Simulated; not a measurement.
Start from Pd in the fcc (Cu type) structure (space group Fm-3m, No. 225; a = 3.9455 Å; relaxed with 0.1 eV smearing). Axes: x, y, z lie along the cube axes.

Calculations: PBE, no spin-orbit coupling.

Now apply this change: biaxial strain −2.08 %, plane normal [111], relaxed out of plane (Cartesian); in-plane vectors clamped, the third vector and the atoms free.

Task: How does this affect the ratio −ε⊥/ε∥ and energy relative to the base?

Result: The ratio −ε⊥/ε∥ comes out as 0.92; the energy increases by 13 meV/atom.

Stability against distortions was not tested. All final runs are without spin polarisation.
